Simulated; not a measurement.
Start of a relaxation of ZnO-ML on MoS2 (MoS2 trigonal-prismatic (1H); facing Zn atop S, held by symmetry; ZnO-ML a predicted or substrate-bound sheet, here free; layers strained to one cell):

```xyz
5
Lattice="3.1540 0.0000 0.0000 -1.5770 2.7314 0.0000 0.0000 0.0000 24.4700" Properties=species:S:1:pos:R:3 pbc="T T T"
S      1.5770     0.9105     9.0000
Mo     0.0000     1.8210    10.5600
S      1.5770     0.9105    12.1200
Zn     1.5770     0.9105    15.4700
O      0.0000     0.0000    15.4700
```

Method: PBE+D3(BJ) (plane waves to 420 eV, PAW). No spin–orbit coupling; the runs are not spin-polarised. Its k-point mesh 12×12×1, Fermi–Dirac width 0.01 eV. A dipole correction is on.

Held fixed: the whole cell; free forces relaxed under 0.012 eV/Å.

Problem. What does it relax into, and how much energy is released?

Solution. The energy falls by 0.029 eV, and the end has space group P3m1, which the start had and the run cannot lower; the largest move of an atom within the cell is 0.259 Å (Zn4).

```xyz
5
Lattice="3.1540 0.0000 0.0000 -1.5770 2.7314 0.0000 0.0000 0.0000 24.4700" Properties=species:S:1:pos:R:3 pbc="T T T"
S      1.5770     0.9105     9.1427
Mo     0.0000     1.8210    10.7107
S      1.5770     0.9105    12.2731
Zn     1.5770     0.9105    15.2112
O      0.0000     0.0000    15.2823
```
